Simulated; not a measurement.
The parent structure is C in the diamond structure (space group Fd-3m, No. 227).

```
C
1.0
    0.00000     1.78579     1.78579
    1.78579     0.00000     1.78579
    1.78579     1.78579     0.00000
C
2
Cartesian
  0.00000   0.00000   0.00000
  0.89289   0.89289   0.89289
```

Cartesian axes are those of the cell as printed.

All numbers come from DFT with PBE, PAW potentials and a 420 eV plane-wave cutoff, no SOC.

Now apply this change: the cell is compressed by 2.00 % along z with no lateral relaxation; the atoms relax in the strained cell.

Predict the stress tensor and what it implies for the stiffness.

Stress of the strained cell less that of the base (GPa, compression positive):
```
   2.84    0.00    0.00
   0.00    2.84    0.00
   0.00    0.00   21.58
```

Then −Δσ_ii/ε with ε = -0.0200 gives secant stiffness values (nonlinear terms included at this strain): C33 ≈ 1080 GPa, C13 ≈ 142 GPa and C23 ≈ 142 GPa.

As a check, the harmonic strain energy −½ V₀ Δσ:ε is 7.7 meV/atom; the computed energy rise is 7.6 meV/atom.

Whether these cells are dynamically stable was not tested.
